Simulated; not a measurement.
Li on the Al site in metastable zinc-blende AlN

Level of theory: PBE, PAW (plane waves to 420 eV). The supercell holds 64 host sites (2×2×2 repeats of the unit cell), with a 2×2×2 shifted k-point sampling for the final energies. Site at the start: the Al site. Energies of charged states are corrected for periodic images (point charge plus alignment at distant sites). Dielectric constants: PBE linear response of the host. Host gap at this level: 3.31 eV. These values are not converged in cell size to better than tenths of an eV. The semilocal functional narrows the gap, so deep levels can fall outside it. Spin–orbit coupling is left out. Each state is the lowest found from its start.

Formation energies E_f are given with the Fermi level at the valence-band maximum. Chemical conditions: Al-rich (Δμ(Al) = 0.00 eV, Δμ(Li) = -0.37 eV, bounded by LiAl (Fd-3m); only phases computed here count, gases as isolated molecules at 0 K). Reference phases: Al: fcc Al, Li: bcc Li.

```
charge         moment (μB)  largest move off a lattice site (Å)  image correction with alignment (eV)  E_f, Al-rich (eV)  above the lowest spin state (eV)
------  ------------------  -----------------------------------  ------------------------------------  -----------------  --------------------------------
+1†                    3.0                                 0.18                                  0.01                  –                              0.00
0†                     2.0                                 0.16                                  0.00               6.02                              0.00
0†      not spin-polarised                                 0.16                                  0.00               6.27                              0.25
−1                     1.0                                 0.17                                  0.42               6.79                              0.00
−2      not spin-polarised                                 0.12                                  1.29               8.12                              0.00
```

† Not settled in this cell, so no level is given: charge +1: level within 0.1 eV of a band edge or past it; charge 0: a level filled in part.

Starting moments that weren't kept: charge +1 began with 1 μB and ended with 3.0.

Transition levels above the valence-band maximum: ε(−1/−2) = 1.33 eV. With a charge missing or unsettled, these needn't be thermodynamic levels.

Flagged in the runs: a doubtful potential alignment.
